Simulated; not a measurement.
# A computed series for Hf: element substitutions

Start from Hf in the hcp (Mg type) structure (space group P6_3/mmc, No. 194; a = 3.1979 Å, c = 5.0473 Å).

Each row replaces one element on all its sites; cell and atoms are relaxed.

All numbers come from r2SCAN (PAW, no spin-orbit coupling).

Base values:

- Density: 13.26 g/cm³

**Question.** The aim is a density between 15.71 g/cm³ and 16.68 g/cm³. Which of these changes reaches it?
A. Hf → Ti
B. Hf → V
C. Hf → Ca
D. Hf → Ta

**Answer.** D, Hf → Ta. It gives 16.26 g/cm³; Hf → Ca gives 1.53 g/cm³; Hf → V gives 6.20 g/cm³; Hf → Ti gives 4.59 g/cm³. Changes not listed may reach it too

Swap products start from the parent's structure and symmetry; they can be hypothetical, and stability was not tested. Starting moments died away in a run here; a magnetic solution may still exist. No spin polarisation for Ta and Ti.
